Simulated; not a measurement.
Cells marked so need not be the phases stable at ambient conditions, and some may be hypothetical.

The gap is the functional's own, uncorrected, and κ follows it; spin-orbit coupling is left out. Mid-gap values are interpolated between the computed energies.

A. GaAs (P6_3mc, wurtzite, not sure to be the ambient phase, 4 atoms a cell, 22.7 Å³ an atom), along the normal of (100)
B. AlGaN2 (P3m1, not sure to be the ambient phase, 4 atoms a cell, 10.9 Å³ an atom), along the normal of (111)
C. Ca(BC)2 (I4/mcm, not sure to be the ambient phase, 10 atoms a cell, 10.6 Å³ an atom), along the normal of (001)
D. N₂ (P4_2/mnm, not sure to be the ambient phase, 4 atoms a cell, 22.3 Å³ an atom, -2 GPa at this level), along the normal of (100)

**Question.** Rank these by mid-gap decay constant of the slowest evanescent state (lowest first), as r2SCAN gives it.

**Answer.** A (0.06 1/Å), C (0.18 1/Å), B (0.22 1/Å), D (0.83 1/Å)
